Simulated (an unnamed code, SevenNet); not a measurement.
## L1₀ (CuAu-type) FePd: properties by level of theory

```tsv
level (code)	equilibrium lattice constant a (Å)	c axis length (Å)
SevenNet-l3i5	(withheld)	(withheld)
BLYP (unnamed code)	2.761	3.832
PBE (unnamed code)	(withheld)	(withheld)
r²SCAN+rVV10 (unnamed code)	2.695	(withheld)
PBE0 (unnamed code)	(withheld)	3.738
```

Some entries are withheld; supply them.


- SevenNet-l3i5, equilibrium lattice constant a (Å): 2.714
- SevenNet-l3i5, c axis length (Å): 3.775
- PBE (unnamed code), equilibrium lattice constant a (Å): 2.711
- PBE (unnamed code), c axis length (Å): 3.771
- r²SCAN+rVV10 (unnamed code), c axis length (Å): 3.725
- PBE0 (unnamed code), equilibrium lattice constant a (Å): 2.753

The unnamed code's density-functional and Hartree–Fock values are scalar-relativistic unless marked +SOC, with PAW data made under PBE.

Spin-polarised runs: BLYP (parallel moments), PBE (parallel moments), r²SCAN+rVV10 (parallel moments), PBE0 (parallel moments).
